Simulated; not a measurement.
Start from BeSe in the zinc blende structure (space group F-43m, No. 216; a = 5.178 Å). Axes: x, y, z lie along the cube axes.

Computed with PBE (PAW, no SOC).

Strains are applied to the cell and any free atomic positions relax; under biaxial strain the out-of-plane vector relaxes too.

One change was made to it. Results:

```csv
quantity,base,after
band gap,2.67 eV,2.54 eV
"valence-band top at Γ (three highest levels, from the VBM)","0.00, 0.00, 0.00 eV","0.00, 0.00, -0.19 eV"
energy relative to the base (free energy F),0 meV/atom,+5.8 meV/atom
```

Q: Which of these changes matches the shifts?
A. biaxial strain +1.67 %, plane normal [111], relaxed out of plane
B. biaxial strain −1.25 %, plane normal [111], relaxed out of plane
C. biaxial strain −1.67 %, plane normal [111], relaxed out of plane
D. biaxial strain −0.42 %, plane normal [111], relaxed out of plane

A: C, biaxial strain −1.67 %, plane normal [111], relaxed out of plane. For comparison, the valence-band top at Γ in the other runs: biaxial strain +1.67 %, plane normal [111], relaxed out of plane gives 0.00, -0.15, -0.15 eV; biaxial strain −1.25 %, plane normal [111], relaxed out of plane gives 0.00, 0.00, -0.14 eV; biaxial strain −0.42 %, plane normal [111], relaxed out of plane gives 0.00, 0.00, -0.04 eV.

Gaps are Kohn–Sham eigenvalue differences; semilocal functionals usually give less than the measured gap. Whether these cells are dynamically stable was not tested.
